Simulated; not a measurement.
MgTe (model structure, started from the litharge type, P4/nmm, No. 129, 4 atoms in the cell): properties by level of theory

```tsv
level (code)	equilibrium lattice constant a (Å)	c axis length (Å)	cohesive energy (eV/atom)
LDA	(withheld)	(withheld)	(withheld)
PBE	(withheld)	(withheld)	2.42
PBEsol	5.594	4.919	2.67
PBE-D3(BJ)	5.535	4.209	2.67
```

Question: Some entries are withheld; supply them.

Answer: 
- LDA, equilibrium lattice constant a (Å): 5.531
- LDA, c axis length (Å): 4.567
- LDA, cohesive energy (eV/atom): 2.93
- PBE, equilibrium lattice constant a (Å): 5.673
- PBE, c axis length (Å): 6.365

The program's density-functional and Hartree–Fock values are scalar-relativistic unless marked +SOC, with PAW data made under PBE.

Free atoms are spin-polarised, in the lowest state found; at levels without +SOC their spin–orbit coupling is left out.

The computed numbers hold no vibrational or temperature effects.

A model structure was made by putting elements into a prototype or built by hand; it is no filed structure, need not be a known phase, and can be a saddle point held by its symmetry.
